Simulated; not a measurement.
A working input for AgGaS₂ (I-42d, 8 atoms in the cell) (DFT, PBE, plane waves, default PAW files):

Input:
```yaml
# AgGaS2
crystal:
  lattice:
    - [-2.86531200, 2.86531200, 5.12373500]
    - [2.86531200, -2.86531200, 5.12373500]
    - [2.86531200, 2.86531200, -5.12373500]
  atoms:
    - { symbol: Ga, position_ang: [0.00000000, 0.00000000, 5.12373500] }
    - { symbol: Ga, position_ang: [2.86531200, 0.00000000, 2.56186750] }
    - { symbol: Ag, position_ang: [0.00000000, 0.00000000, 0.00000000] }
    - { symbol: Ag, position_ang: [-0.00000000, 2.86531200, 2.56186750] }
    - { symbol: S, position_ang: [1.20343104, 1.43265600, 6.40466875] }
    - { symbol: S, position_ang: [1.43265600, -1.20343104, 3.84280125] }
    - { symbol: S, position_ang: [1.66188096, 1.43265600, 1.28093375] }
    - { symbol: S, position_ang: [1.43265600, 4.06874304, -1.28093375] }
kpoints:
  mp_grid: { grid: [6, 6, 6] }
hamiltonian:
  xc: pbe
  pseudopotentials: { kind: paw }
scf:
  occupations: { method: gaussian, width: 0.0037 Ry }
output:
  forces: true
  eigenvalues: true
  stress: true
```

The run converged in 6 iterations: free energy E − TS (on the zero of these files) -26359.4142 eV; top of the valence band (on the code's own zero) 7.54 eV; gap on the k-point mesh 1.19 eV; pressure 3.79 GPa; largest force (vector length) 0.334 eV/Å. Each of these slips is then made, one at a time:

(1)
```diff
-  occupations: { method: gaussian, width: 0.0037 Ry }
+  occupations: { method: fermi_dirac, width: 0.05 Ry }
```

(2)
```diff
+  max_iter: 40
+  convergence: { dr2_threshold: 1.0e-22 eV }
```

Question: What happens in each case?

Answer: 
(1) A smearing width that is far too large. The run converged in 8 iterations without an error; against the sound input the free energy drops by 80.9 meV/atom, the pressure goes from 3.79 to 5.36 GPa and the largest force goes from 0.334 to 0.564 eV/Å.

(2) A threshold far tighter than needed, beside a limit on iterations. The run converged in 20 iterations, and against the sound input the free energy is nearly the same (within 1 meV/atom), the pressure stays at 3.79 GPa, the largest force stays at 0.334 eV/Å and the gap on the mesh stays at 1.194 eV. It cost iterations: the sound input took 6.

The starting cell has typed, rounded lattice constants, without a prior relaxation at this level. Its lattice was rescaled by a random factor within 2.5 % of one. In the base run, with a pressure of about 4 GPa the cell is away from its equilibrium volume at this level. The program's pressure includes its estimate of the finite-basis (Pulay) stress.

Left out of this page: 4 runs of the series outside the window shown, repeating another row's setting, or not comparable; 1 run of the series stopped by limits of time or memory.
